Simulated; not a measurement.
Start of a relaxation of (Ca,Ba)F2 alloy cell BaCaF4 (fluorite start), prepared with a machine-learned potential:

```yaml
crystal:
  lattice:
    - [0.00000, 5.90788, 5.90788]
    - [5.90788, 0.00000, 5.90788]
    - [5.89630, 5.89630, 0.01158]
  atoms:
    - { symbol: Ca, position: [0.00000, 0.00000, 0.00000] }
    - { symbol: Ba, position: [0.00000, 0.00000, 0.50000] }
    - { symbol: Ca, position: [0.00000, 0.50000, 0.00000] }
    - { symbol: Ba, position: [0.00000, 0.50000, 0.50000] }
    - { symbol: Ca, position: [0.50000, 0.00000, 0.00000] }
    - { symbol: Ba, position: [0.50000, 0.00000, 0.50000] }
    - { symbol: Ca, position: [0.50000, 0.50000, 0.00000] }
    - { symbol: Ba, position: [0.50000, 0.50000, 0.50000] }
    - { symbol: F, position: [0.38581, 0.38581, 0.34257] }
    - { symbol: F, position: [0.36681, 0.36681, 0.89956] }
    - { symbol: F, position: [0.38581, 0.88581, 0.34257] }
    - { symbol: F, position: [0.36681, 0.86681, 0.89956] }
    - { symbol: F, position: [0.88581, 0.38581, 0.34257] }
    - { symbol: F, position: [0.86681, 0.36681, 0.89956] }
    - { symbol: F, position: [0.88581, 0.88581, 0.34257] }
    - { symbol: F, position: [0.86681, 0.86681, 0.89956] }
    - { symbol: F, position: [0.13319, 0.13319, 0.10044] }
    - { symbol: F, position: [0.11419, 0.11419, 0.65743] }
    - { symbol: F, position: [0.13319, 0.63319, 0.10044] }
    - { symbol: F, position: [0.11419, 0.61419, 0.65743] }
    - { symbol: F, position: [0.63319, 0.13319, 0.10044] }
    - { symbol: F, position: [0.61419, 0.11419, 0.65743] }
    - { symbol: F, position: [0.63319, 0.63319, 0.10044] }
    - { symbol: F, position: [0.61419, 0.61419, 0.65743] }
```

The numbers are results of r2SCAN (plane waves to 500 eV, PAW), not measurements. Scalar-relativistic, without spin–orbit coupling. Its k-point mesh 4×4×4, Fermi–Dirac width 0.01 eV.

Held fixed: nothing of the cell; free forces relaxed under 0.03 eV/Å.

What does it relax into, and how much energy is released?

The energy falls by 0.116 eV, and the end has space group R-3m, which the start had and the run cannot lower.

```yaml
crystal:
  lattice:
    - [0.00000, 5.85545, 5.85545]
    - [5.85545, 0.00000, 5.85545]
    - [5.81365, 5.81365, 0.04179]
  atoms:
    - { symbol: Ca, position: [0.00000, 0.00000, 0.00000] }
    - { symbol: Ba, position: [0.00000, 0.00000, 0.50000] }
    - { symbol: Ca, position: [0.00000, 0.50000, 0.00000] }
    - { symbol: Ba, position: [0.00000, 0.50000, 0.50000] }
    - { symbol: Ca, position: [0.50000, 0.00000, 0.00000] }
    - { symbol: Ba, position: [0.50000, 0.00000, 0.50000] }
    - { symbol: Ca, position: [0.50000, 0.50000, 0.00000] }
    - { symbol: Ba, position: [0.50000, 0.50000, 0.50000] }
    - { symbol: F, position: [0.38490, 0.38490, 0.34530] }
    - { symbol: F, position: [0.36670, 0.36670, 0.89989] }
    - { symbol: F, position: [0.38490, 0.88490, 0.34530] }
    - { symbol: F, position: [0.36670, 0.86670, 0.89989] }
    - { symbol: F, position: [0.88490, 0.38490, 0.34530] }
    - { symbol: F, position: [0.86670, 0.36670, 0.89989] }
    - { symbol: F, position: [0.88490, 0.88490, 0.34530] }
    - { symbol: F, position: [0.86670, 0.86670, 0.89989] }
    - { symbol: F, position: [0.13330, 0.13330, 0.10011] }
    - { symbol: F, position: [0.11510, 0.11510, 0.65470] }
    - { symbol: F, position: [0.13330, 0.63330, 0.10011] }
    - { symbol: F, position: [0.11510, 0.61510, 0.65470] }
    - { symbol: F, position: [0.63330, 0.13330, 0.10011] }
    - { symbol: F, position: [0.61510, 0.11510, 0.65470] }
    - { symbol: F, position: [0.63330, 0.63330, 0.10011] }
    - { symbol: F, position: [0.61510, 0.61510, 0.65470] }
```
